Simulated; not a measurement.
ScCuO2: response to strain

The parent structure is ScCuO₂ (space group P6_3/mmc, No. 194; a = 3.2029 Å, c = 11.2843 Å). Axes: x lies along a and z along c of the hexagonal cell.

Strains are applied to the cell and any free atomic positions relax.

Method: PBEsol, PAW, cutoff 420 eV, no spin-orbit coupling.

Notes on the quantities. energy relative to the base: free energy F.

| uniaxial strain ε_xx (%) | energy relative to the base (meV/atom) |
|---|---|
| -3 | 8.1 |
| -2.25 | 4.5 |
| -1.5 | 2.0 |
| -0.75 | ? |
| 0 | 0.0 |

Fit ΔE = Aε² + Bε³ (ε in %) to the rows shown and predict the withheld row.

Least squares on the printed values gives A = 0.866 and B = -0.011 meV/atom (largest residual 0.0 meV/atom); this predicts 0.5 meV/atom, and the run gives 0.5 meV/atom, in agreement.

Stability against distortions was not tested. No Hubbard U is applied. The final runs are not spin-polarised.
